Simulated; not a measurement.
Unnamed-code run on Ba₂HfS₄ (I4/mmm, 7 atoms in the cell): self-consistent single point.

Method: PBEsol with spin-orbit coupling, PAW files made with PBE (plane waves; the unnamed code).

```
CELL_PARAMETERS angstrom
     -2.44317     2.44317     7.82901
      2.44317    -2.44317     7.82901
      2.44317     2.44317    -7.82901
ATOMIC_POSITIONS crystal
  Ba 0.35780 0.35780 0.00000
  Ba 0.64220 0.64220 0.00000
  Hf 0.00000 0.00000 0.00000
  S  0.50000 0.00000 0.50000
  S  0.00000 0.50000 0.50000
  S  0.83864 0.83864 0.00000
  S  0.16136 0.16136 0.00000
```

Reference input (self-consistent single point, DFT, PBEsol, plane waves, PAW files made with PBE): basis.ecutwfc = 420 eV; kpoints.mp_grid.grid = 5 5 5; hamiltonian.xc = pbesol; hamiltonian.pseudopotentials = {kind: paw} (an earlier, softer set of the program's PAW files); scf.occupations.method = fixed. This run's input differs from it in these lines:

Unnamed-code input:
```diff
@@ -19,3 +19,6 @@
   xc: pbesol
-  pseudopotentials: { paw: { folder: ./paw }, kind: paw }
+  pseudopotentials: { paw: { folder: ./paw }, kind: paw_fr }
+magnetization:
+  noncollinear: true
+  spin_orbit: true
 scf:
```

The program printed (abridged):

```
SCF iter   1: F=—  HF=-30905.948426 eV  |F-HF|=—  |Δ(HF+E_count)|=         —  Δρ=2.82e-2  dr2=1.80e0  dr2_m=0.00e0 (ungated)  ethr=3.10e-3  |M|=0.00e0 ∫|m|=0.00e0 μB  |m|>n=0.0e0 m-floor=0.0e0 τ_xc=0.0e0  β_m=0.30  ⟨swp⟩=6.4  Hψ=3146  notcnv=0  defer=152
all-band conjugate gradients solve this SCF's bands
preconditioner: auto → Resta (q_TF=auto, 2.316 Å⁻¹)
spin=Noncollinear: Resta preconditioning applied to the charge; magnetization (m_x, m_y, m_z) channels mix plain (no charge-response kernel on spin).
   [... lines left out ...]
SCF iter   9: F=—  HF=-30905.355586 eV  |F-HF|=—  |Δ(HF+E_count)|=   9.30e-7  Δρ=7.83e-6  dr2=1.74e-7  dr2_m=0.00e0 (ungated)  ethr=1.43e-10  |M|=0.00e0 ∫|m|=0.00e0 μB  |m|>n=0.0e0 m-floor=0.0e0 τ_xc=0.0e0  β_m=0.98  ⟨swp⟩=18.8  Hψ=5045  notcnv=0
SCF iter  10: F=-30905.355586 eV  HF=-30905.355586 eV  |F-HF|=1.88e-9  |Δ(HF+E_count)|=   6.66e-8  Δρ=1.99e-6  dr2=1.08e-8  dr2_m=0.00e0 (ungated)  ethr=1.43e-10  |M|=0.00e0 ∫|m|=0.00e0 μB  |m|>n=0.0e0 m-floor=0.0e0 τ_xc=0.0e0  ⟨swp⟩=5.2  Hψ=2676  notcnv=0
SCF 1 converged in 10 iterations: F = -30905.355586 eV  dr2 = 1.08e-8
Magnetization: |M| = 0.0000 μB,  M = (+0.0000, +0.0000, +0.0000) μB
Absolute magnetization: 0.0000 μB (∫|m|)
  site 0: m = (+0.0000, +0.0000, +0.0000) μB, |m| = 0.0000 μB  (R = 1.27 Å)
  site 1: m = (+0.0000, +0.0000, +0.0000) μB, |m| = 0.0000 μB  (R = 1.27 Å)
  site 2: m = (+0.0000, +0.0000, +0.0000) μB, |m| = 0.0000 μB  (R = 1.01 Å)
  site 3: m = (+0.0000, +0.0000, +0.0000) μB, |m| = 0.0000 μB  (R = 1.01 Å)
  site 4: m = (+0.0000, +0.0000, +0.0000) μB, |m| = 0.0000 μB  (R = 1.01 Å)
  site 5: m = (+0.0000, +0.0000, +0.0000) μB, |m| = 0.0000 μB  (R = 1.04 Å)
  site 6: m = (+0.0000, +0.0000, +0.0000) μB, |m| = 0.0000 μB  (R = 1.04 Å)
Free energy (F): -30905.355586 eV
Internal energy: -30905.355586 eV  (E = F + TS)
E sigma→0 (E₀):  -30905.355586 eV
   [... lines left out ...]
Fermi energy:    7.530956 eV
   [... lines left out ...]
  atom   7  S      0.00000000    -0.00000000     0.26101968
--- Stress (GPa, compression-positive) ---
        0.106714      -0.000000       0.000000
       -0.000000       0.106714       0.000000
       -0.000000      -0.000000      -0.116387
  P = ⅓ Tr σ = 0.0323 GPa (0.323 kbar)
  The stress holds the Pulay correction. Without it, at fixed plane waves, as pw.x and ABINIT print it: P = 0.0035 GPa
```

The run converged in 10 iterations. Against the reference run the pressure moves little (0.11 to 0.03 GPa), the largest force goes from 0.273 to 0.261 eV/Å and the gap on the mesh goes from 0.806 to 0.757 eV.

The starting cell comes from a database of computed structures (which also holds hypothetical and non-ambient phases and stackings), without a prior relaxation at this level. Its lattice was rescaled by a random factor within 2.5 % of one. The unnamed code's pressure includes its estimate of the finite-basis (Pulay) stress.

Cost on one core of a shared machine: roughly 2 min.
